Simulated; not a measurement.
Given:

```yaml
crystal:
  lattice:
    - [3.57932, 0.00000, 0.00000]
    - [-1.78966, 3.09978, 0.00000]
    - [0.00000, 0.00000, 15.56521]
  atoms:
    - { symbol: Ga, position: [0.33333, 0.66667, 0.17242] }
    - { symbol: Ga, position: [0.66667, 0.33333, 0.67242] }
    - { symbol: Ga, position: [0.66667, 0.33333, 0.82758] }
    - { symbol: Ga, position: [0.33333, 0.66667, 0.32758] }
    - { symbol: S, position: [0.33333, 0.66667, 0.60196] }
    - { symbol: S, position: [0.66667, 0.33333, 0.10196] }
    - { symbol: S, position: [0.66667, 0.33333, 0.39804] }
    - { symbol: S, position: [0.33333, 0.66667, 0.89804] }
```

No spin polarisation.

0.518 electrons added to each cell, a density of 3.0×10^21 cm⁻³, with a uniform compensating background at fixed cell and a 300 K Fermi–Dirac width.

Level of theory: r2SCAN+rVV10/PAW, scalar-relativistic without spin-orbit coupling. Settings: 15×15×3 k-points, 0.0259 eV Fermi–Dirac smearing.

### Question
Predict the gap between the host's bands, Fermi level from band edge and gap character.

### Answer
* **Gap between the host's bands**: 1.87 eV
* **Fermi level relative to the doped band's edge (positive inside the band; to 0.05 eV)**: +0.40 eV
* **Gap character**: indirect, Γ → M

Charged cell with a jellium background: band edges are those of the host's band count, energies are not comparable with the neutral cell, and many-body gap narrowing is missing. Stability against distortions was not tested. The cell was made from GaS in the beta-GaS type structure (space group P6_3/mmc, No. 194; layered, stacked along the Cartesian z axis) by this change: electrons 3.0×10^21 cm⁻³.
